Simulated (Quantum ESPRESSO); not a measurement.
Band structure of a (001) slab of Li (cut from a parent of space group no. 229; 4 atoms in the cell).

```
CELL_PARAMETERS angstrom
      3.43931     0.00000     0.00000
      0.00000     3.43931     0.00000
      0.00000     0.00000    19.15900
ATOMIC_POSITIONS crystal
  Li 0.00530 0.00859 0.45540
  Li 0.49780 0.49871 0.36550
  Li 0.00269 0.99943 0.63469
  Li 0.49421 0.49328 0.54441
```

Method: revPBE, GBRV 1.5 ultrasoft (PBE) pseudopotentials (plane waves; Quantum ESPRESSO).

Settings: ecutwfc = 40 Ry; ecutrho = 200 Ry; occupations = smearing; smearing = mp; degauss = 0.0099958 Ry; input_dft = revpbe; potentials = {Li: li_pbe_v1.4.uspp.F.UPF}; K_POINTS = automatic 10 10 1 0 0 0; tefield = true; dipfield = true; nbnd = 18; edir = 3; emaxpos = 0.97; eopreg = 0.05.

The starting cell comes from a database of computed structures (which also holds hypothetical and non-ambient phases and stackings), without a prior relaxation at this level. The slab is cut from that crystal, and its faces are unrelaxed. Its atoms were displaced at random.

Levels in eV from the Fermi level, bands 3 to 10:
```
point       3       4      5      6      7     8     9    10
-----  ------  ------  -----  -----  -----  ----  ----  ----
M      -46.74  -46.74   0.62   0.62   2.00  2.00  3.16  3.17
Γ      -46.75  -46.73  -3.30  -2.22  -0.69  0.74  2.22  3.27
X      -46.74  -46.74  -0.92  -0.89   0.01  0.02  2.41  2.42
```

Bands cross the Fermi level along this path, so the cell is metallic at this level.
